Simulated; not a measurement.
Consider a 40-atom cell of (Ga,In)2O3 started in the kappa-alumina structure, site fractions Ga 0.750, In 0.250, short-range order 0.00 among the nearest mixed sites of the first mixed sublattice (0 is random, a negative value favours unlike neighbours), space group P1 at the end. Its start:

```xyz
40
Lattice="5.2629 -0.0084 0.0048 -0.0144 9.0115 0.0048 0.0089 0.0052 9.6916" Properties=species:S:1:pos:R:3 pbc="T T T"
Ga     3.5543     1.4092     1.9692
Ga     1.7631     7.6309     6.9960
Ga     4.3992     5.8456     6.9756
Ga     0.9221     3.0786     1.9528
Ga     3.5927     7.5924     0.1675
In     1.6630     1.4698     5.0031
Ga     4.3389     3.0186     5.0057
Ga     0.9802     5.9424     0.1659
Ga     0.9191     0.2978     0.0373
In     4.3293     8.6565     4.9489
In     1.6914     4.8586     4.9874
Ga     3.5711     4.1684    -0.0127
Ga     3.6249     1.3602     7.7889
Ga     1.6070     7.6900     2.7509
In     4.2242     5.8195     2.7617
Ga     1.0388     3.1596     7.8042
O      5.1713     4.4926     1.2402
O      0.0253     4.3503     6.3182
O      2.7324     0.0943     6.3842
O      2.4899     8.9682     1.3372
O      1.8222     7.6324     8.8505
O      3.5155     1.4961     3.8482
O      0.7319     3.1155     3.8400
O      4.4753     5.9018     8.8423
O      0.1028     7.4018     1.2235
O      4.9356     1.5699     6.1613
O      2.3668     3.0073     6.2964
O      2.6841     6.1666     1.1971
O      2.6858     6.1407     6.3933
O      2.7119     3.0009     1.3991
O      0.0640     1.5155     1.3689
O      5.3257     7.3442     6.3520
O      1.8424     1.5571     8.5741
O      3.2526     7.4518     3.6533
O      0.8422     6.1474     3.5815
O      4.4967     2.9240     8.5473
O      3.4853     4.3588     4.0691
O      1.8751     4.5348     8.8544
O      4.4846    -0.0180     8.8498
O      0.7970     9.0071     3.8215
```

Levels used, each named beside its values: PBE (plane waves to 420 eV, PAW); PBE with spin-orbit coupling (plane waves to 420 eV, PAW). Geometries and values that name no level are of the first. Values not marked SOC have no spin–orbit coupling; PBE gaps are too small against experiment. Its k-point mesh 5×3×3, Fermi–Dirac width 0.01 eV.

### Question
Predict the alloy's volume, bond lengths and gap.

### Answer
| Property | Result |
|---|---|
| volume per atom | 11.48 Å³ |
| Ga–O bonds (within 1.22 times the sum of covalent radii) | 1.995 Å on average, from 1.833 to 2.289 (61) |
| In–O bonds (within 1.22 times the sum of covalent radii) | 2.193 Å on average, from 2.066 to 2.473 (24) |
| check of the structure type | not passed: over a tenth of the atoms count other neighbours than the ideal type within 1.2 times their shortest bond (scaled by covalent radii), so no mixing enthalpy is given |
| PBE gap over the mesh and listed points off it | 1.55 eV |
| PBE+SOC gap over the mesh and listed points off it | 1.56 eV |
